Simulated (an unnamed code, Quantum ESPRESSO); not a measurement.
**ZrN (Fm-3m, 2 atoms in the cell) computed with different codes at matched settings**

Self-consistent single point.

```
CELL_PARAMETERS angstrom
      0.00000     2.29000     2.29000
      2.29000     0.00000     2.29000
      2.29000     2.29000     0.00000
ATOMIC_POSITIONS crystal
  Zr 0.00000 0.00000 0.00000
  N  0.50000 0.50000 0.50000
```

Shared settings, as the unnamed code writes them: kpoints.mp_grid.grid = 12 12 12; magnetization.spin_orbit = true; scf.occupations.method = fermi_dirac; scf.occupations.width = 0.1 eV. Potentials and cutoffs stand in the table.

```json
[
 {"code": "unnamed code", "model": "PBE with spin-orbit coupling, default PAW files", "pressure (GPa)": "2.08", "cutoff": "420 eV"},
 {"code": "Quantum ESPRESSO", "model": "PBE, spin-orbit coupling, PseudoDojo fully relativistic norm-conserving (PBE) pseudopotentials", "pressure (GPa)": "2.80", "cutoff": "85 Ry"}
]
```

The spread over the programs that give each value: pressure within 0.72 GPa.

The unnamed code's pressure is given at a fixed set of plane waves, as the other plane-wave codes print theirs; with its correction for the finite basis it is 2.45 GPa (the shift of 0.37 GPa shows how far the cutoff is from converged).

The starting cell has typed, rounded lattice constants, without a prior relaxation at this level.

Left out of this page: ABINIT (failed or unconverged); Elk and SIESTA (not drawn, or without a comparable value).

Keys are those of the unnamed code.
